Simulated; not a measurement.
Cell and atoms of amorphous Hf₉Al₂₄O₅₄:

```xyz
87
Lattice="9.9170 -0.0990 -0.0554 -0.0990 10.0007 -0.0383 -0.0554 -0.0383 9.8979" Properties=species:S:1:pos:R:3 pbc="T T T"
Hf     8.9232     7.5620     6.5164
Hf     0.8952     6.6149     2.8387
Hf     9.0170     2.0380     2.8177
Hf     3.7447     4.4057     1.6309
Hf     6.6792     2.2280     7.1512
Hf     5.3458    -0.0026     1.8880
Hf     2.6766     1.4988     3.4726
Hf     6.0134     9.3042     5.5858
Hf     6.2079     3.3293     3.3862
Al     7.4735     2.4842     0.3640
Al     4.1313     6.9720     3.5693
Al     0.7536     0.1165     7.9864
Al     0.1681     5.3674     9.4203
Al     5.8182     4.7083     9.2676
Al     1.8595     5.8393     7.0962
Al     2.9504     6.8658    -0.0121
Al     3.1454     9.4711     9.1895
Al     3.8986     2.4459     9.2662
Al     1.0025     3.0133     7.6664
Al     0.5224     9.2292     0.5127
Al     7.4571     9.4059     8.9102
Al     7.8759     5.5576     1.6298
Al     9.3133     0.8914     5.5873
Al     9.4273     3.9173     5.1834
Al     1.5830     8.5271     5.2543
Al     5.5905     7.3828     0.4525
Al     2.4901     4.3916     4.8543
Al     3.1882     1.1822     6.4878
Al     6.9680     6.5376     4.3023
Al     0.9664     2.3545     0.5428
Al     7.7743     4.9487     7.3760
Al     8.8115     8.5027     3.3899
Al     4.8789     4.5096     6.6038
O      1.3253     0.6997     9.7509
O      2.5143     7.5897     3.9627
O      0.1835     2.3482     4.7909
O      4.3995     5.7031     0.0904
O      7.3271     3.7094     8.8404
O      2.9372     2.6819     5.2117
O      0.1288     7.7754     4.4469
O      9.2769     9.0544     8.9056
O      5.7503     3.4892     5.4371
O      8.1106     3.4298     4.0268
O      3.5834     5.1718     3.6143
O      9.0482     6.0048     8.0701
O      2.6345     2.3315     7.8531
O      7.8289     3.7769     1.6377
O      8.3101     3.4415     6.5940
O      8.1281     6.8314     2.8842
O      0.9356     4.3859     6.5178
O      9.6678     5.7179     1.1100
O      2.4201     6.1153     1.5687
O      7.6786     8.2442     4.8572
O      0.8396     4.9431     4.0869
O      3.3261     5.2824     6.2683
O      0.0365     9.4533     6.2583
O      5.3091     3.4365     0.5640
O      4.3036     0.7842     9.7868
O      7.5380     0.8484     5.9453
O      4.9131     3.3175     7.9823
O      0.0613     1.5960     7.3162
O      1.1462     2.2611     2.3682
O      4.2128     7.9979     9.2563
O      8.9609     0.2567     3.7289
O      6.7887     1.5945     2.0355
O      9.1257     1.7200     0.7855
O      2.6755     3.1706     0.5066
O      6.6035     8.9206     0.4681
O      6.8296     6.0899     0.2993
O      1.2318     7.3535     6.6138
O      6.1928     5.2911     3.0973
O      3.4004     0.1409     2.2879
O      7.1175     1.1522     8.8660
O      8.0953     5.8208     5.6333
O      4.8996     7.7657     2.0965
O      2.4168     9.7692     7.5693
O      7.2136     8.5025     7.3735
O      4.2281     2.7401     2.8837
O      1.9573     8.3616     0.0287
O      6.0507     5.4943     7.5312
O      5.3582     7.2753     4.8623
O      0.0567     8.5539     2.0282
O      5.6905    -0.0372     3.8481
O      4.9819     0.7866     6.6012
O      1.8180     5.8323     8.8336
O      2.4788     0.1596     5.0685
O      0.3787     3.6050     9.2263
```

Computed with PBE, scalar-relativistic without spin-orbit coupling (plane waves to 420 eV, PAW).

It comes from a melt-quench run on a machine-learned potential (CHGNet), relaxed afterwards by DFT. O atoms were pushed apart under 1.9 Å during the dynamics, to hinder bonds among them. The hot cell started wider than the set density and was brought back towards it in steps. It is the lowest in DFT energy of 2 quenches. It is a model cell: composition and starting density were chosen by hand, and all elements were melted together. No dispersion term was used. A short ab initio anneal came between quench and relaxation. Its density started from a set value of 5.28 and ended at 5.28 g/cm³. Cooling (nominally 380 K/ps over its main leg) ran many orders faster than in experiment, which tends to leave more defects and strain. One small periodic cell is one sample of the glass; other quenches scatter about these values. The volume was held where the preparation left it and the shape relaxed, at a PBE pressure of 0.6 GPa. Stress components on the final sampling reach 0.7 GPa.

Bonds are counted up to Hf-Hf 3.34 Å, Hf-Al 3.00 Å, Hf-O 2.56 Å, Al-Al 2.66 Å, Al-O 2.50 Å, O-O 1.58 Å. Two cations that share two anions don't count as bonded, nor two that share one unless they lie closer than Hf-Hf 3.25 Å, Hf-Al 2.92 Å, Al-Al 2.59 Å.

Give the coordination numbers, mean bond lengths and angles.


```
Item                                                                                                          Result
---------------------------------  ---------------------------------------------------------------------------------
Mean coordination of Hf by anions  6.22 (1 with 5, 5 with 6, 3 with 7); 2 close contacts or bonds to cations besides
Mean coordination of Al by anions                                               4.83 (7 with 4, 14 with 5, 3 with 6)
Mean coordination of O                                                         3.19 (2 with 2, 40 with 3, 12 with 4)
Mean Al-O bond                                                                 1.870 Å (spread 0.120 Å, 116 counted)
Mean Hf-O bond                                                                  2.154 Å (spread 0.123 Å, 56 counted)
Mean Hf-Hf close contact                                                         3.210 Å (spread 0.000 Å, 1 counted)
Bond angle at Hf                                                                           mean 101.5°, spread 29.5°
Bond angle at Al                                                                           mean 106.5°, spread 25.0°
Bond angle at O                                                                            mean 113.7°, spread 18.2°
```

List the pairs of like atoms that count as bonded by the rules above.

Hf4-Hf9 (3.21 Å).
